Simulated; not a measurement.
# LaTiO2N (Pmma, No. 51, 10 atoms in the cell; start mp-1178120)

Method: r²SCAN (PAW).

Run with plane-wave cutoff 560 eV, 6×10×6 k mesh (along the axes of the cell as run), Fermi–Dirac smearing 0.01 eV, no spin polarisation, scalar-relativistic PAW data made under PBE.

Cell (relaxed at this level):

```cif
data_La2N2O4Ti2
_chemical_formula_sum 'La2 Ti2 N2 O4'
_space_group_name_H-M_alt 'P 1'
_space_group_IT_number 1
_cell_length_a 5.61836
_cell_length_b 3.85198
_cell_length_c 5.68029
_cell_angle_alpha 90.000
_cell_angle_beta 90.000
_cell_angle_gamma 90.000
loop_
_space_group_symop_operation_xyz
  'x, y, z'
loop_
_atom_site_label
_atom_site_type_symbol
_atom_site_fract_x
_atom_site_fract_y
_atom_site_fract_z
_atom_site_occupancy
La1 La 0.25000 0.00000 0.77083 1
La2 La 0.75000 0.00000 0.22917 1
Ti1 Ti 0.25000 0.50000 0.27158 1
Ti2 Ti 0.75000 0.50000 0.72842 1
N1 N 0.00000 0.50000 0.50000 1
N2 N 0.50000 0.50000 0.50000 1
O1 O 0.00000 0.50000 0.00000 1
O2 O 0.50000 0.50000 0.00000 1
O3 O 0.75000 0.00000 0.78019 1
O4 O 0.25000 0.00000 0.21981 1
```

For LaTiO2N (Pmma, No. 51, 10 atoms in the cell; start mp-1178120), the band gap comes out as 1.14 eV.

Spin–orbit coupling is not included.

Computed values are for the static lattice.

Cost on a shared machine: about 2.5 core-minutes (a rough figure).

The cell is an ordered model from the Materials Project: N and O sit on fixed sites, and the symmetry keeps the octahedra untilted. Real LaTiO2N has tilted octahedra, so this gap is the model cell's and not that of the measured phase.

The program is a quantum-chemistry and plane-wave code.
